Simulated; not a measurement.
MgO2H2 (P-3m1, No. 164), treated with PBE-D3(BJ) (plane waves, PAW).

Settings: plane-wave cutoff 520 eV, 12×12×8 k mesh (along the axes of the cell as run), Fermi–Dirac smearing 0.01 eV, scalar-relativistic PAW data made under PBE.

The volume scan:

```csv
V (Å³/atom),E − E_lowest (meV/atom)
7.648,2.22
7.808,0.52
7.967,0.00
8.126,0.48
8.286,1.78
```

Task: Fit the third-order Birch–Murnaghan equation and give B0 and B′.

Result: V0 = 7.965 Å³/atom, B0 = 49.8 GPa, B′ = 8.0 (fit to the energies at full precision).

Shape and atoms are relaxed at each volume.

Note: the bulk modulus comes from volumes at which shape and atoms were relaxed.

Computed values are for the static lattice.

The program is a first-principles code.
